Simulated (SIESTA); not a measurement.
A self-consistent single point of Ga₂HgTe₄ (I-4, 7 atoms in the cell) with SIESTA

Method: SIESTA with GGA PBEsol, numerical atomic orbitals DZP, PseudoDojo PBEsol standard norm-conserving potentials (rewritten from UPF to PSML).

This input was run:

```
# files in the folder: Ga.psml Hg.psml Te.psml (PseudoDojo PBEsol standard)
SystemName  Ga2HgTe4
SystemLabel siesta

NumberOfAtoms                7
NumberOfSpecies              3
%block ChemicalSpeciesLabel
  1 31 Ga
  2 80 Hg
  3 52 Te
%endblock ChemicalSpeciesLabel
LatticeConstant              1.0 Ang
%block LatticeVectors
    -3.101610000    3.101610000    5.958955000
     3.101610000   -3.101610000    5.958955000
     3.101610000    3.101610000   -5.958955000
%endblock LatticeVectors
AtomicCoordinatesFormat      Bohr
%block AtomicCoordinatesAndAtomicSpecies
     0.000000000    0.000000000   11.260792939  1
     5.861193445    0.000000000    5.630396469  1
     0.000000000    0.000000000    0.000000000  2
    -2.640702095    2.880776578    8.157093189  3
     2.880776578    2.640702095   14.364492689  3
     8.501895540    2.980416867   -3.103699750  3
     2.980416867    3.220491351    3.103699750  3
%endblock AtomicCoordinatesAndAtomicSpecies

XC.functional                GGA
XC.authors                   PBEsol
PAO.BasisSize                DZP
PAO.EnergyShift              0.005 Ry
MeshCutoff                   350 Ry
%block kgrid.MonkhorstPack
    3   0   0  0.0
    0   3   0  0.0
    0   0   3  0.0
%endblock kgrid.MonkhorstPack
OccupationFunction           FD
ElectronicTemperature        116.05 K

MaxSCFIterations             150
SCF.Mixer.Method             Broyden
SCF.Mixer.Weight             0.2
SCF.Mixer.History            8
SCF.DM.Tolerance             1.0E-05
Diag.ParallelOverK           true
WriteForces                  true
```

Output (repeated stretches shortened):

```
reinit: Reading from file input.fdf

reinit: System Name: Ga2HgTe4
reinit: System Label: siesta

coor:   Atomic-coordinates input format  =     Cartesian coordinates
coor:                                            (in Bohr units)

siesta: Atomic coordinates (Bohr) and species
siesta:      0.00000   0.00000  11.26079  1        1
siesta:      5.86119   0.00000   5.63040  1        2
siesta:      0.00000   0.00000   0.00000  2        3
siesta:     -2.64070   2.88078   8.15709  3        4
siesta:      2.88078   2.64070  14.36449  3        5
siesta:      8.50190   2.98042  -3.10370  3        6
siesta:      2.98042   3.22049   3.10370  3        7

siesta: System type = bulk

initatomlists: Number of atoms, orbitals, and projectors:      7   127   193

siesta: ******************** Simulation parameters ****************************
redata: Spin configuration                          = none
redata: Time-Reversal Symmetry                      = T
redata: Number of Atomic Species                    =        3
redata: Mesh Cutoff                                 =   350.0000 Ry
redata: Net charge of the system                    =     0.0000 |e|
redata: Min. number of SCF Iter                     =        0
redata: Max. number of SCF Iter                     =      150
redata: SCF convergence failure will abort job
redata: SCF mix quantity                            = Hamiltonian
redata: Mix DM or H after convergence               =   F
redata: Recompute H after scf cycle                 =   F
redata: Mix DM in first SCF step                    =   T
redata: No kicks to SCF
redata: DM Mixing Weight for Kicks                  =     0.5000
redata: Require Harris convergence for SCF          =   F
redata: Harris energy tolerance for SCF             =     0.000100 eV
redata: Require DM convergence for SCF              =   T
redata: DM tolerance for SCF                        =     0.000010
redata: Require EDM convergence for SCF             =   F
redata: EDM tolerance for SCF                       =     0.001000 eV
redata: Require H convergence for SCF               =   T
redata: Hamiltonian tolerance for SCF               =     0.001000 eV
redata: Require (free) Energy convergence for SCF   =   F
redata: (free) Energy tolerance for SCF             =     0.000100 eV
redata: Using DFT-D3 dispersion                     =   F
redata: Using Saved Data (generic)                  =   F
redata: Method of Calculation                       = Diagonalization
redata: Electronic Temperature                      =   116.0500 K
redata: Number of TDED substeps                     =        3
redata: Dynamics option                             = Single-point calculation
redata: Save all siesta data in one NC              =   F
redata: ***********************************************************************

%block SCF.Mixers
  Broyden
%endblock SCF.Mixers

%block SCF.Mixer.Broyden
  # Mixing method
  method broyden

  # Mixing options
  weight 0.2000
  weight.linear 0.2000
  weight.prime 0.2000
  history 8
%endblock SCF.Mixer.Broyden

DM_history_depth set to one: no extrapolation allowed by default for geometry relaxation
Size of DM history Fstack: 1
Total number of electrons:   110.000000
Total ionic charge:   110.000000

* ProcessorY, Blocksize:    1  64

* Orbital distribution balance (max,min):   127   127

 Kpoints in:           18 . Kpoints trimmed:           14

siesta: k-grid: Number of k-points = 14
siesta: k-points from Monkhorst-Pack grid
siesta: k-cutoff (effective) =     9.305 Ang
siesta: k-point supercell and displacements
siesta: k-grid:     3     0     0      0.000
siesta: k-grid:     0     3     0      0.000
siesta: k-grid:     0     0     3      0.000

diag: Algorithm                                     = D&C
diag: Parallel over k                               =   F
diag: Use parallel 2D distribution                  =   F
diag: Parallel block-size                           = 64
diag: Parallel distribution                         =     1 x     1
diag: Used triangular part                          = Lower
diag: Absolute tolerance                            =  0.100E-15
diag: Orthogonalization factor                      =  0.100E-05
diag: Memory factor                                 =  1.0000

superc: Internal auxiliary supercell:     5 x     5 x     7  =     175
superc: Number of atoms, orbitals, and projectors:   1225  22225  33775

                        Single-point calculation

superc: Internal auxiliary supercell:     5 x     5 x     7  =     175
superc: Number of atoms, orbitals, and projectors:   1225  22225  33775

outcell: Unit cell vectors (Ang):
       -3.101610    3.101610    5.958955
        3.101610   -3.101610    5.958955
        3.101610    3.101610   -5.958955

outcell: Cell vector modules (Ang)   :    7.399264    7.399264    7.399264
outcell: Cell angles (23,13,12) (deg):    130.4346    130.4346     72.7130
outcell: Cell volume (Ang**3)        :    229.3002
new_DM -- step:     1
Initializing Density Matrix...

Attempting to read DM from file... Failed...
DM filled with atomic data:

InitMesh: MESH = 80 x 80 x 60 = 384000
InitMesh: Mesh cutoff (required, used) =   350.000   411.827 Ry

stepf: Fermi-Dirac step function

        iscf     Eharris(eV)        E_KS(eV)     FreeEng(eV)     dDmax    Ef(eV) dHmax(eV)
   scf:    1   -19789.010479   -19972.270357   -19972.271600  1.283983 -2.240260 66.827672
   scf:    2   -20084.813784   -20068.694674   -20068.694674  1.828561 -3.677073  4.468052
   scf:    3   -20070.095788   -20069.476006   -20069.476006  0.187708 -3.883149  2.510007
   scf:    4   -20069.848502   -20069.764644   -20069.764644  0.193430 -3.679914  1.021220
   scf:    5   -20069.795638   -20069.788589   -20069.788589  0.041615 -4.048092  0.250821
   scf:    6   -20069.791397   -20069.790285   -20069.790285  0.008041 -4.015737  0.053543
   [... 3 lines left out ...]
   scf:   10   -20069.790696   -20069.790694   -20069.790694  0.000548 -4.026686  0.001850
   scf:   11   -20069.790694   -20069.790694   -20069.790694  0.000049 -4.027015  0.000998
   scf:   12   -20069.790694   -20069.790694   -20069.790694  0.000026 -4.027164  0.000619
   scf:   13   -20069.790694   -20069.790694   -20069.790694  0.000015 -4.027247  0.000410
   scf:   14   -20069.790694   -20069.790694   -20069.790694  0.000010 -4.027296  0.000282

SCF Convergence by DM+H criterion
max |DM_out - DM_in|         :     0.0000095022
max |H_out - H_in|      (eV) :     0.0002824753
SCF cycle converged after 14 iterations

Using DM_out to compute the final energy and forces

siesta: E_KS(eV) =           -20069.7907

siesta: E_KS - E_eggbox =    -20069.7907

siesta: Atomic forces (eV/Ang):
     1   -0.001405   -0.001265    0.000831
     2   -0.001309   -0.001019    0.000752
     3    0.000093   -0.000218    0.000339
     4    0.117438    0.359666   -0.108238
     5    0.359802   -0.116614    0.108225
     6   -0.115926   -0.358503   -0.108934
     7   -0.358463    0.117867    0.107412
   Tot    0.000230   -0.000086    0.000388
   Max    0.359802
   Res    0.171464    sqrt( Sum f_i^2 / 3N )
   Max    0.359802    constrained

Stress tensor Voigt[x,y,z,yz,xz,xy] (kbar):        2.94        2.94        1.51        0.77        0.77       -0.22
(Free)E + p*V (eV/cell)   -20070.1430
Target enthalpy (eV/cell)   -20069.7907

siesta: Program's energy decomposition (eV):
siesta: Ebs     =     -3059.395786
siesta: Eions   =     22903.465748
siesta: Ena     =      1470.020058
siesta: Ekin    =     10874.959398
siesta: Enl     =     -5115.398305
siesta: Eso     =         0.000000
siesta: Edftu   =         0.000000
siesta: DEna    =       114.180985
siesta: DUscf   =         6.146110
siesta: DUext   =         0.000000
siesta: Ex      =     -4243.671340
siesta: Ec      =      -272.561852
siesta: Exc     =     -4516.233191
siesta: Eharris =    -20069.790694
siesta: Etot    =    -20069.790694
siesta: FreeEng =    -20069.790694

siesta: Atomic forces (eV/Ang):
siesta:      1   -0.001405   -0.001265    0.000831
siesta:      2   -0.001309   -0.001019    0.000752
siesta:      3    0.000093   -0.000218    0.000339
siesta:      4    0.117438    0.359666   -0.108238
siesta:      5    0.359802   -0.116614    0.108225
siesta:      6   -0.115926   -0.358503   -0.108934
siesta:      7   -0.358463    0.117867    0.107412
siesta: ----------------------------------------
siesta:    Tot    0.000230   -0.000086    0.000388

siesta: Stress tensor (static) (eV/Ang**3):
siesta:     0.001835   -0.000137    0.000482
siesta:    -0.000137    0.001833    0.000482
siesta:     0.000482    0.000482    0.000942

siesta: Cell volume =        229.300221 Ang**3

siesta: Pressure (static):
siesta:                Solid            Molecule  Units
siesta:          -0.00001674         -0.00001722  Ry/Bohr**3
siesta:          -0.00153665         -0.00158139  eV/Ang**3
siesta:          -2.46197787         -2.53367037  kBar
```

The run converged in 14 iterations.

The starting cell comes from a database of computed structures (which also holds hypothetical and non-ambient phases and stackings), without a prior relaxation at this level. Values carry the incompleteness of an atom-centred basis.

Cost on one core of a shared machine: roughly 60 s.
